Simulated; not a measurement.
**KI: response to strain**

Base system: KI in the rock salt structure (space group Fm-3m, No. 225).

```
KI
1.0
    0.00000     3.50280     3.50280
    3.50280     0.00000     3.50280
    3.50280     3.50280     0.00000
K I
1 1
Direct
  0.00000   0.00000   0.00000
  0.50000   0.50000   0.50000
```

Cartesian axes are those of the cell as printed.

Strains are applied to the cell and any free atomic positions relax; under biaxial strain the out-of-plane vector relaxes too.

Calculations: PBEsol (plane waves to 420 eV, PAW, without spin-orbit coupling).

| biaxial strain, plane normal [111], relaxed out of plane (%) | out-of-plane strain (%) |
|---|---|
| -2.5 | 2.89 |
| -2.08 | 2.42 |
| -1.67 | 1.96 |
| -1.25 | ? |
| -0.83 | 1.01 |
| -0.42 | 0.53 |
| 0 | 0.00 |

Question: Fit ε⊥ = −νε + γε² (strains in %) to the rows shown and predict the withheld row.

Answer: Least squares on the printed values gives ν = 1.24 (the biaxial Poisson response) and γ = -0.034 (largest residual 0.02 %); this predicts 1.49 %, and the run gives 1.49 %, in agreement.

No phonon test of stability was made.

The program is a code for electronic structure.
